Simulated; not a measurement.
Element substitutions in InP

The reference is InP in the wurtzite structure (space group P6_3mc, No. 186; a = 4.169 Å, c = 6.846 Å; a model cell, its experimental status unchecked).

Each row replaces one element on all its sites; cell and atoms are relaxed.

All numbers come from plane-wave PAW DFT at the r2SCAN level (unnamed code 500 eV), without spin-orbit coupling, earlier PAW set.

```csv
change,band gap,shortest interatomic distance
base,1.09 eV,2.556 Å
In → B,1.19 eV,1.959 Å
In → Ag,zero,2.502 Å
P → As,0.13 eV,2.643 Å
```

No phonon test of stability was made. As relaxed here, AgP is a hypothetical phase, not in the database extracts checked. For BP and InAs in this form, whether it has been made was not checked. The final runs are not spin-polarised. AgP (to P6_3/mmc) changed shape or symmetry markedly on relaxing and may have left the parent's structure type. This is not the structure that BP has at room temperature and ambient pressure. This is not the structure that InP has at room temperature and ambient pressure. This is not the structure that InAs has at room temperature and ambient pressure. A zero or small gap of InAs can be the functional's error rather than a property of the material.
